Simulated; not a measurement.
**RhAl (1 1 0) on alpha cristobalite (1 0 0) (film strained to the substrate, started from cuts of the bulks and a machine-learned relaxation)**

A periodic stack without vacuum, RhAl (1 1 0) on alpha cristobalite (1 0 0) (film strained to the substrate, started from cuts of the bulks and a machine-learned relaxation): substrate slab Si12O24, film Al15Rh15, surface cells [[0, 1], [-1, 0]] and [[-2, 1], [-1, -1]], film strained by -3.4 and -2.2 %, outermost planes O/O and AlRh/AlRh as cut, which need not be the usual terminations and can put a slab off its formula.

The start was prepared with a machine-learned potential, and the result is one local minimum, with the in-plane cell held and forces under 0.04 eV/Å; the film can end far from its bulk form.

These are PBE (plane waves to 420 eV, PAW) values and carry that method's errors. No spin–orbit coupling; the runs are not spin-polarised; PBE gaps are too small against experiment. Its k-point mesh 4×5×1, Fermi–Dirac width 0.05 eV.

```
Item                                                                                        Value
--------------------------------------------------------------------------------  ---------------
interface area                                                                            36.1 Å²
period                                                                                    26.30 Å
gaps between the outermost planes at the two interfaces                           1.41 and 1.40 Å
Al–O contacts across the interfaces within 1.22 times the sum of covalent radii    3, mean 1.94 Å
Rh–Si contacts across the interfaces within 1.22 times the sum of covalent radii   2, mean 2.37 Å
O–Rh contacts across the interfaces within 1.22 times the sum of covalent radii    2, mean 2.38 Å
```

```yaml
crystal:
  lattice:
    - [7.09809, 0.00054, 0.10072]
    - [0.00047, 5.08270, -0.06005]
    - [-1.39141, -0.31849, 26.28992]
  atoms:
    - { symbol: Si, position: [0.78231, 0.90168, 0.17024] }
    - { symbol: Si, position: [0.26881, 0.29862, 0.05591] }
    - { symbol: Si, position: [0.53316, 0.39427, 0.14988] }
    - { symbol: Si, position: [0.03849, 0.76830, 0.08003] }
    - { symbol: O, position: [0.95685, 0.88811, 0.13168] }
    - { symbol: O, position: [0.61602, 0.69408, 0.15299] }
    - { symbol: O, position: [0.46854, 0.31856, 0.09081] }
    - { symbol: O, position: [0.70136, 0.19885, 0.16835] }
    - { symbol: O, position: [0.20856, 0.96656, 0.05983] }
    - { symbol: O, position: [0.88216, 0.74701, 0.03286] }
    - { symbol: O, position: [0.12160, 0.47453, 0.09068] }
    - { symbol: O, position: [0.35526, 0.36707, 0.18659] }
    - { symbol: Si, position: [0.81192, 0.92107, 0.36094] }
    - { symbol: Si, position: [0.29748, 0.32472, 0.24520] }
    - { symbol: Si, position: [0.56034, 0.41709, 0.34019] }
    - { symbol: Si, position: [0.04990, 0.82492, 0.26521] }
    - { symbol: O, position: [0.98678, 0.87484, 0.32329] }
    - { symbol: O, position: [0.63991, 0.71594, 0.34783] }
    - { symbol: O, position: [0.48675, 0.36969, 0.28125] }
    - { symbol: O, position: [0.73223, 0.21776, 0.35381] }
    - { symbol: O, position: [0.21566, 0.02796, 0.25072] }
    - { symbol: O, position: [0.86335, 0.84923, 0.22746] }
    - { symbol: O, position: [0.13112, 0.52777, 0.25994] }
    - { symbol: O, position: [0.38007, 0.37168, 0.37519] }
    - { symbol: Si, position: [0.84976, 0.97265, 0.54739] }
    - { symbol: Si, position: [0.31489, 0.33967, 0.43328] }
    - { symbol: Si, position: [0.61805, 0.45850, 0.52287] }
    - { symbol: Si, position: [0.07837, 0.84091, 0.45510] }
    - { symbol: O, position: [0.03807, 0.87916, 0.51575] }
    - { symbol: O, position: [0.67956, 0.76741, 0.52559] }
    - { symbol: O, position: [0.49368, 0.40829, 0.47110] }
    - { symbol: O, position: [0.80183, 0.26553, 0.52270] }
    - { symbol: O, position: [0.24794, 0.03778, 0.44046] }
    - { symbol: O, position: [0.88926, 0.89388, 0.41957] }
    - { symbol: O, position: [0.14182, 0.53786, 0.44449] }
    - { symbol: O, position: [0.49762, 0.38399, 0.57306] }
    - { symbol: Al, position: [0.86271, 0.50373, 0.63979] }
    - { symbol: Al, position: [0.52863, 0.16541, 0.62658] }
    - { symbol: Al, position: [0.18800, 0.84422, 0.63629] }
    - { symbol: Rh, position: [0.86130, 0.00105, 0.63831] }
    - { symbol: Rh, position: [0.51574, 0.67952, 0.64310] }
    - { symbol: Rh, position: [0.19316, 0.34205, 0.64522] }
    - { symbol: Al, position: [0.70552, 0.84535, 0.71992] }
    - { symbol: Al, position: [0.37382, 0.51250, 0.72176] }
    - { symbol: Al, position: [0.04037, 0.18059, 0.72121] }
    - { symbol: Rh, position: [0.70715, 0.34253, 0.72174] }
    - { symbol: Rh, position: [0.37545, 0.01274, 0.72262] }
    - { symbol: Rh, position: [0.03937, 0.68448, 0.72371] }
    - { symbol: Al, position: [0.55199, 0.19011, 0.80393] }
    - { symbol: Al, position: [0.21878, 0.85716, 0.80425] }
    - { symbol: Al, position: [0.88548, 0.52369, 0.80413] }
    - { symbol: Rh, position: [0.55267, 0.68928, 0.80353] }
    - { symbol: Rh, position: [0.21795, 0.35640, 0.80365] }
    - { symbol: Rh, position: [0.88541, 0.02372, 0.80383] }
    - { symbol: Al, position: [0.39663, 0.53606, 0.88569] }
    - { symbol: Al, position: [0.06356, 0.19910, 0.88781] }
    - { symbol: Al, position: [0.73051, 0.86662, 0.88528] }
    - { symbol: Rh, position: [0.39451, 0.03776, 0.88433] }
    - { symbol: Rh, position: [0.06509, 0.69800, 0.88652] }
    - { symbol: Rh, position: [0.73168, 0.36740, 0.88484] }
    - { symbol: Al, position: [0.24211, 0.88382, 0.97955] }
    - { symbol: Al, position: [0.90751, 0.53848, 0.97599] }
    - { symbol: Al, position: [0.56840, 0.21934, 0.96896] }
    - { symbol: Rh, position: [0.24248, 0.38250, 0.96841] }
    - { symbol: Rh, position: [0.89465, 0.05124, 0.96382] }
    - { symbol: Rh, position: [0.56709, 0.71921, 0.96157] }
```
